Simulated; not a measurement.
Relaxed 54-atom cells of (Ge,Sn) in the diamond type, of low symmetry and near-random order, with the end members in the same type and cell. Left out are ordered and sheared cells and those that changed their type; one cell stands for each fraction.

Method: PBE (plane waves to 420 eV, PAW). Spin–orbit coupling is left out.

```
cell      fraction of Sn  volume (Å³/atom)
--------  --------------  ----------------
Ge                     0             23.89
Sn31Ge23          0.5741             31.05
Sn43Ge11          0.7963             34.01
Sn23Ge4           0.8519          withheld
Sn                     1             36.88
```

**Question.** Fit y = y0 + (y1 − y0) x − b x (1 − x), with y0 and y1 the end rows to the rows shown by least squares, with x the second column and y the third, and predict the withheld row.

**Answer.** The fit gives b = 1.27, with a root-mean-square miss of 0.011 on the rows shown. At x = 0.8519 it predicts 34.80; the run gives 34.78, a miss of +0.02.
